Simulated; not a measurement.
System: rutile CoF2. Method: PBE (plane waves, PAW).

Settings: plane-wave cutoff 520 eV, spin-polarised with parallel moments, scalar-relativistic PAW data made under PBE.

Computed at the level's own relaxed cell.

Question: Predict the volume per atom, lattice parameter a and lattice parameter c.

Answer: 
- volume per atom: 12.01 Å³/atom
- lattice parameter a: 4.716 Å
- lattice parameter c: 3.239 Å

Note: the magnetic order was assumed, not searched for or taken from measurement; the bulk modulus comes from volumes at which shape and atoms were relaxed.

Static lattice: no zero-point or thermal effects.

The program is a quantum-chemistry and plane-wave code.
